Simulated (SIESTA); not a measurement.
A relaxation of the atoms of HfPd₂ (I4/mmm, lowered to I4mm by the starting displacement; 3 atoms in the cell) with SIESTA.

Level of theory: LDA PW92, numerical atomic orbitals DZP, PseudoDojo LDA standard norm-conserving potentials (rewritten from UPF to PSML) run with SIESTA.

The change in words: one atom moved by 0.15 angstrom; MD.TypeOfRun: default → CG; MD.Steps: default → 40; MD.MaxForceTol: default → 0.05 eV/Ang. Reference geometry:
```xyz
3
Lattice="-1.6945 1.6945 4.3440 1.6945 -1.6945 4.3440 1.6945 1.6945 -4.3440" Properties=species:S:1:pos:R:3 pbc="T T T"
Hf     0.0000     0.0000     0.0000
Pd     0.0000     0.0000     2.9455
Pd     0.0000     0.0000     5.7425
```

Reference input (self-consistent single point, DFT, LDA PW92, numerical atomic orbitals DZP, PseudoDojo LDA standard norm-conserving potentials (rewritten from UPF to PSML)): XC.functional = LDA; XC.authors = PW92; potentials = PseudoDojo LDA standard; PAO.BasisSize = DZP; PAO.EnergyShift = 0.005 Ry; MeshCutoff = 300 Ry; kgrid.MonkhorstPack = 6 6 6; OccupationFunction = FD; ElectronicTemperature = 100 meV; MaxSCFIterations = 150; SCF.Mixer.Method = Pulay; SCF.Mixer.Weight = 0.1. This run's input differs from it in these lines:

```diff
@@ -18,3 +18,3 @@
 %block AtomicCoordinatesAndAtomicSpecies
-     0.000000000    0.000000000    0.000000000  1
+     0.000000000   -0.000000000    0.149998803  1
      0.000000000   -0.000000000    2.945502133  2
@@ -42,2 +42,5 @@
 Diag.ParallelOverK           true
+MD.TypeOfRun                 CG
+MD.Steps                     40
+MD.MaxForceTol               0.05 eV/Ang
 WriteForces                  true
```

Output, abridged:

```
        iscf     Eharris(eV)        E_KS(eV)     FreeEng(eV)     dDmax    Ef(eV) dHmax(eV)
   scf:    1    -8850.034096    -8877.922496    -8877.957878  1.440239 -5.333236  9.543580
   scf:    2    -8881.900620    -8880.106625    -8880.143533  0.062736 -5.379692  6.772669
   scf:    3    -8881.473119    -8881.518523    -8881.563521  0.110377 -5.463162  1.634929
   scf:    4    -8878.094795    -8880.486471    -8880.525005  0.170677 -5.557756  4.275519
   scf:    5    -8882.109599    -8881.440264    -8881.481244  0.047143 -5.615630  2.080383
   [... 6 lines left out ...]
   scf:   12    -8881.681208    -8881.681206    -8881.725488  0.000182 -5.640029  0.008487
   scf:   13    -8881.681146    -8881.681180    -8881.725490  0.000237 -5.640164  0.007507
   scf:   14    -8881.681205    -8881.681193    -8881.725492  0.000109 -5.640143  0.000334
   scf:   15    -8881.681194    -8881.681194    -8881.725492  0.000004 -5.640143  0.000025
SCF Convergence by DM+H criterion
max |DM_out - DM_in|         :     0.0000035766
max |H_out - H_in|      (eV) :     0.0000250659
SCF cycle converged after 15 iterations

Using DM_out to compute the final energy and forces

siesta: E_KS(eV) =            -8881.6812

siesta: E_KS - E_eggbox =     -8881.6812

siesta: Atomic forces (eV/Ang):
     1    0.000296    0.000296   -1.172924
     2    0.000186    0.000186    0.444236
     3   -0.000277   -0.000277    0.727770
   Tot    0.000205    0.000205   -0.000918
   Max    1.172924
   Res    0.483362    sqrt( Sum f_i^2 / 3N )
   Max    1.172924    constrained

Stress tensor Voigt[x,y,z,yz,xz,xy] (kbar):       60.35       60.35       72.54       -0.00       -0.00       -0.01
(Free)E + p*V (eV/cell)    -8883.7313
Target enthalpy (eV/cell)    -8881.7255

   [... lines left out ...]
outcell: Cell volume (Ang**3)        :     49.8942
        iscf     Eharris(eV)        E_KS(eV)     FreeEng(eV)     dDmax    Ef(eV) dHmax(eV)
siesta: FreeEng =     -8881.813071
   [... lines left out ...]
siesta:     0.045620   -0.000032    0.000034
siesta:    -0.000032    0.045620    0.000034
siesta:     0.000034    0.000034    0.055449

siesta: Cell volume =         49.894221 Ang**3

siesta: Pressure (static):
siesta:                Solid            Molecule  Units
siesta:          -0.00053255         -0.00053001  Ry/Bohr**3
siesta:          -0.04889649         -0.04866282  eV/Ang**3
siesta:         -78.34081088        -77.96643476  kBar
```

The run converged. 

Summary of the result:
| Quantity | Result |
|---|---|
| Free energy E − TS | -8881.8131 eV |
| Fermi level (on the code's own zero) | -5.64 eV |
| Pressure | -7.83 GPa |
| Largest force (vector length) | 0.011 eV/Å |
| Relaxation steps | 6 |

The starting cell comes from a database of computed structures (which also holds hypothetical and non-ambient phases and stackings), without a prior relaxation at this level. Its lattice was rescaled by up to half a per cent. For this run, on top of that: one atom moved by 0.15 angstrom. Spin polarisation is off. Values carry the incompleteness of an atom-centred basis.

Cost on one core of a shared machine: roughly 3 min.
